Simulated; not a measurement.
Structure of amorphous Sb24O36 (periodic cell):

```yaml
crystal:
  lattice:
    - [11.33449, -0.03750, 0.19480]
    - [-0.03750, 11.30655, 0.40430]
    - [0.19480, 0.40430, 10.13223]
  atoms:
    - { symbol: Sb, position: [0.33715, 0.37171, 0.94778] }
    - { symbol: Sb, position: [0.73597, 0.77796, 0.65527] }
    - { symbol: Sb, position: [0.26881, 0.77424, 0.49961] }
    - { symbol: Sb, position: [0.10492, 0.52332, 0.22472] }
    - { symbol: Sb, position: [0.78406, 0.82959, 0.97679] }
    - { symbol: Sb, position: [0.38528, 0.03349, 0.17136] }
    - { symbol: Sb, position: [0.51219, 0.12550, 0.84238] }
    - { symbol: Sb, position: [0.16066, 0.61059, 0.76828] }
    - { symbol: Sb, position: [0.26454, 0.77910, 0.07013] }
    - { symbol: Sb, position: [0.82639, 0.50245, 0.44424] }
    - { symbol: Sb, position: [0.96121, 0.77665, 0.39720] }
    - { symbol: Sb, position: [0.21791, 0.40375, 0.55063] }
    - { symbol: Sb, position: [0.06439, 0.23425, 0.90971] }
    - { symbol: Sb, position: [0.85244, 0.49881, 0.80622] }
    - { symbol: Sb, position: [0.57117, 0.54222, 0.25777] }
    - { symbol: Sb, position: [0.96029, 0.16232, 0.28902] }
    - { symbol: Sb, position: [0.49584, 0.57681, 0.60456] }
    - { symbol: Sb, position: [0.51514, 0.29507, 0.47394] }
    - { symbol: Sb, position: [0.06535, 0.94540, 0.84091] }
    - { symbol: Sb, position: [0.83849, 0.06553, 0.61716] }
    - { symbol: Sb, position: [0.30279, 0.07936, 0.60157] }
    - { symbol: Sb, position: [0.81469, 0.35434, 0.10989] }
    - { symbol: Sb, position: [0.52804, 0.65102, 0.93073] }
    - { symbol: Sb, position: [0.69678, 0.97676, 0.24690] }
    - { symbol: O, position: [0.83040, 0.67670, 0.49941] }
    - { symbol: O, position: [0.82346, 0.67607, 0.79081] }
    - { symbol: O, position: [0.36719, 0.64427, 0.01837] }
    - { symbol: O, position: [0.18789, 0.29626, 0.02351] }
    - { symbol: O, position: [0.40603, 0.42887, 0.54576] }
    - { symbol: O, position: [0.28109, 0.75142, 0.69389] }
    - { symbol: O, position: [0.59185, 0.53250, 0.06167] }
    - { symbol: O, position: [0.73266, 0.98056, 0.05505] }
    - { symbol: O, position: [0.45822, 0.04895, 0.68549] }
    - { symbol: O, position: [0.19793, 0.57347, 0.57650] }
    - { symbol: O, position: [0.63380, 0.50143, 0.52227] }
    - { symbol: O, position: [0.74077, 0.89765, 0.79716] }
    - { symbol: O, position: [0.93103, 0.23138, 0.04569] }
    - { symbol: O, position: [0.89653, 0.48759, 0.99705] }
    - { symbol: O, position: [0.18306, 0.68508, 0.21914] }
    - { symbol: O, position: [0.31076, 0.95147, 0.48275] }
    - { symbol: O, position: [0.74758, 0.52398, 0.26948] }
    - { symbol: O, position: [0.95486, 0.14249, 0.48739] }
    - { symbol: O, position: [0.52025, 0.52805, 0.79656] }
    - { symbol: O, position: [0.78725, 0.12138, 0.28106] }
    - { symbol: O, position: [0.20194, 0.43707, 0.35672] }
    - { symbol: O, position: [0.98237, 0.59174, 0.34890] }
    - { symbol: O, position: [0.11249, 0.06727, 0.95933] }
    - { symbol: O, position: [0.91488, 0.33851, 0.27501] }
    - { symbol: O, position: [0.85332, 0.89436, 0.55464] }
    - { symbol: O, position: [0.08824, 0.79280, 0.51872] }
    - { symbol: O, position: [0.38391, 0.24662, 0.82641] }
    - { symbol: O, position: [0.26138, 0.46275, 0.79828] }
    - { symbol: O, position: [0.37464, 0.85493, 0.18782] }
    - { symbol: O, position: [0.01054, 0.50252, 0.72844] }
    - { symbol: O, position: [0.95448, 0.06200, 0.75613] }
    - { symbol: O, position: [0.54468, 0.05980, 0.23809] }
    - { symbol: O, position: [0.42921, 0.02003, 0.97957] }
    - { symbol: O, position: [0.36494, 0.20470, 0.46213] }
    - { symbol: O, position: [0.95568, 0.86070, 0.97293] }
    - { symbol: O, position: [0.52566, 0.37184, 0.29183] }
```

Methods: PBE, scalar-relativistic without spin-orbit coupling; r2SCAN, scalar-relativistic without spin-orbit coupling; HSE06, scalar-relativistic without spin-orbit coupling. Neutral PBE cell, which sets pressure and energy (the geometry was relaxed at the zone centre alone): sampling: a 2×2×2 Γ-centred mesh; Fermi-Dirac width 0.02 eV; no spin polarisation. Exact exchange is cut at the faces of this 10 Å cell, which leaves hybrid gaps a finite-size error.

The cell was made by melting and quenching with the CHGNet potential and then relaxed with DFT. O atoms were pushed apart under 1.9 Å during the dynamics, to hinder bonds among them. The hot cell started wider than the set density and was brought back towards it in steps. It is the lowest in DFT energy of 2 quenches. It is a model cell: composition and starting density were chosen by hand, and all elements were melted together. No dispersion term was used. Its density started from a set value of 5.66 and ended at 4.48 g/cm³. Cooling (nominally 210 K/ps over its main leg) ran many orders faster than in experiment, which tends to leave more defects and strain. A cell of this size samples the disorder only roughly. Volume and shape were free in the relaxation.

### Question
Give the pressure and the spacing of the highest filled and lowest empty levels.

### Answer

The pressure on a 2×2×2 Γ-centred mesh is -0.04 GPa. The largest force and stress component on that mesh (the relaxation ran on the zone centre alone) is 0.11 eV/Å and 0.1 GPa and the gap on a 2×2×2 Γ-centred mesh (PBE) is 2.39 eV. The gap at the zone centre (PBE) is 2.49 eV. The gap at the zone centre (r2SCAN) is 2.81 eV and the gap at the zone centre (HSE06) comes out as 3.45 eV.

### Question
At PBE and the zone centre, how localised are the states just below and above the Fermi level (participation number: the atoms over which a state spreads)?

### Answer
The highest filled state is spread over 8.3 atoms' worth, largest on Sb8, with weights by element (charge in smoothed Voronoi cells) O 0.62, Sb 0.38. The lowest empty state is spread over 19.0 atoms' worth, largest on Sb17, with weights by element (charge in smoothed Voronoi cells) Sb 0.61, O 0.39.

Bonds are counted up to Sb-Sb 3.25 Å, Sb-O 2.36 Å, O-O 1.58 Å. Two cations that share two anions don't count as bonded, nor two that share one unless they lie closer than Sb-Sb 2.97 Å.
